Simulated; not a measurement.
CuCrO2 (model structure, started from the delafossite type, R-3m, No. 166, 4 atoms in the cell) was calculated with r²SCAN (plane waves, PAW).

Run with plane-wave cutoff 560 eV, 14×14×14 k mesh, Fermi–Dirac smearing 0.01 eV, spin-polarised with parallel moments, scalar-relativistic PAW data made under PBE.

Cell (relaxed at this level):

```cif
data_CrCuO2
_chemical_formula_sum 'Cu1 Cr1 O2'
_space_group_name_H-M_alt 'P 1'
_space_group_IT_number 1
_cell_length_a 5.92250
_cell_length_b 5.92250
_cell_length_c 5.92250
_cell_angle_alpha 29.177
_cell_angle_beta 29.177
_cell_angle_gamma 29.177
loop_
_space_group_symop_operation_xyz
  'x, y, z'
loop_
_atom_site_label
_atom_site_type_symbol
_atom_site_fract_x
_atom_site_fract_y
_atom_site_fract_z
_atom_site_occupancy
Cu1 Cu 0.00000 0.00000 0.00000 1
Cr1 Cr 0.50000 0.50000 0.50000 1
O1 O 0.10797 0.10797 0.10797 1
O2 O 0.89203 0.89203 0.89203 1
```
Starting moments (μB, in the order of the record's atoms Cu Cr O O): 0.0 3.0 0.0 0.0.

Question: Estimate the band gap, smallest direct gap on the k points sampled and direct gap at Γ that the calculation returns.

Answer: 
- band gap = 1.74 eV (indirect)
- smallest direct gap on the k points sampled = 2.13 eV
- direct gap at Γ = 3.25 eV

Note: the magnetic order was assumed, not searched for or taken from measurement; the relaxation could raise the start's symmetry but not lower it, so the cell can be a saddle point; without U or exact exchange, gaps and moments of open d shells tend to come out too small.

Computed values are for the static lattice.

It cost around 2.7 core-minutes (rough) of CPU time.

A model structure was made by putting elements into a prototype or built by hand; it is no filed structure, need not be a known phase, and can be a saddle point held by its symmetry.
